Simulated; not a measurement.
Several settings converged on the (110) slab of CsI (cut from a parent of space group no. 221; 6 atoms in the cell)

```xyz
6
Lattice="4.5563 0.0000 0.0000 0.0000 6.4436 0.0000 0.0000 0.0000 20.4435" Properties=species:S:1:pos:R:3 pbc="T T T"
Cs     0.0000     3.2218     7.0000
I      2.2781     0.0000     7.0000
Cs     0.0000     0.0000    10.2217
I      2.2781     3.2218    10.2217
Cs     0.0000     3.2218    13.4435
I      2.2781     0.0000    13.4435
```

Base method: PBEsol, default PAW files made with PBE (plane waves).

Base settings: basis.ecutwfc = 420 eV; kpoints.mp_grid.grid = 4 3 1; hamiltonian.xc = pbesol; hamiltonian.pseudopotentials = {kind: paw} (the program's default PAW files); scf.occupations.method = fermi_dirac; scf.occupations.width = 0.01 eV.

The count of work is k-points × plane waves × bands × iterations; it is no time. Core times come from one kind of shared machine, to one figure; runs under 30 s give none.

**The vacuum**

The mesh stays at the base's, so the ladder's end is converged at best in this setting alone.

Only quantities that move along the ladder and can be compared are tabulated.

```csv
vacuum between outermost atoms (Å),free energy less the last step's (meV/atom),largest difference of a force vector from the last step's (eV/Å),gap on the mesh (eV),count of work / last
3.0,384.89,3.081,0.754,0.31
4.0,49.59,0.251,2.611,0.29
5.0,16.17,0.078,2.888,0.37
6.0,6.34,0.030,3.001,0.40
7.0,2.45,0.012,3.097,0.37
8.0,0.95,0.004,3.170,0.40
10.0,0.14,0.001,3.258,0.45
12.0,0.02,0.000,3.290,0.51
14.0,0.00,0.000,3.300,0.65
17.0,0.00,0.000,3.303,0.64
20.0,0.00,0.000,3.304,0.73
25.0,0.00,0.000,3.303,0.87
30.0,0.00,0.000,3.304,1.0
```

Smallest vacuum between outermost atoms (Å) that holds the forces within 0.01 eV/Å of the last step, with all finer ones: 8.0, at 0.40 of the last step's count of work; the step before is off by 0.012 eV/Å.

Smallest vacuum between outermost atoms (Å) that holds the gap on the mesh within 0.01 eV of the last step, with all finer ones: 14.0; the step before is off by 0.013 eV.

Smallest vacuum between outermost atoms (Å) that holds the free energy within 5 meV/atom of the last step, with all finer ones: 7.0, at 0.37 of the last step's count of work; the step before is off by 6.3 meV/atom.

**The plane-wave cutoff**

The mesh stays at the base's, so the ladder's end is converged at best in this setting alone.

Only quantities that move along the ladder and can be compared are tabulated.

| basis.ecutwfc | free energy less the last step's (meV/atom) | largest difference of a force vector from the last step's (eV/Å) | count of work / last |
|---|---|---|---|
| 210 eV | 2942.82 | 0.030 | 0.13 |
| 250 eV | 492.81 | 0.008 | 0.16 |
| 295 eV | 52.57 | 0.001 | 0.18 |
| 355 eV | 1.85 | 0.000 | 0.23 |
| 420 eV | 0.71 | 0.000 | 0.35 |
| 505 eV | 0.14 | 0.000 | 0.47 |
| 630 eV | 0.04 | 0.000 | 0.56 |
| 840 eV | 0.00 | 0.000 | 1.0 |

Coarsest basis.ecutwfc that holds the forces within 0.02 eV/Å of the last step, with all finer ones: 250 eV, at 0.16 of the last step's count of work; the step before is off by 0.030 eV/Å.

Coarsest basis.ecutwfc that holds the free energy within 5 meV/atom of the last step, with all finer ones: 355 eV, at 0.23 of the last step's count of work; the step before is off by 53 meV/atom.

**The depth of the relaxed slab**

On a (110) slab of CsI (cut from a parent of space group no. 221; 2 atoms in the cell), and deeper slabs.

In this ladder: relax = atoms; relax.f_tol = 0.02 eV/Å.

Surface energy = (E_slab − N e_bulk)/2A, with e_bulk from the bulk crystal on its finest mesh (120 k-points); errors per atom of slab and bulk, whose meshes differ, grow with N.

The mesh stays at the base's, so the ladder's end is converged at best in this setting alone.

Only quantities that move along the ladder and can be compared are tabulated.

| atoms | surface energy (J/m²) | gap on the mesh (eV) | relaxation steps | core time / last (rough) |
|---|---|---|---|---|
| 2 | 0.159 | 2.781 | 1 | – |
| 4 | 0.127 | 3.561 | 4 | 0.3 |
| 8 | 0.131 | 3.482 | 4 | 0.6 |
| 10 | 0.131 | 3.470 | 4 | 1 |

Smallest size that holds the surface energy within 0.01 J/m² of the last step, with all finer ones: 4, at about 0.3 of the last step's time; the step before is off by 0.028 J/m².

Smallest size that holds the gap on the mesh within 0.1 eV of the last step, with all finer ones: 4, at about 0.3 of the last step's time; the step before is off by 0.69 eV.

On the base run: the starting cell has typed, rounded lattice constants, without a prior relaxation at this level. The slab is cut from that crystal, and its faces are unrelaxed. Its lattice was rescaled by up to half a per cent. Spin-orbit coupling is off. Spin polarisation is off, though cut faces can carry moments; a gap of a slab can lie between surface states.

Keys are those of the program.
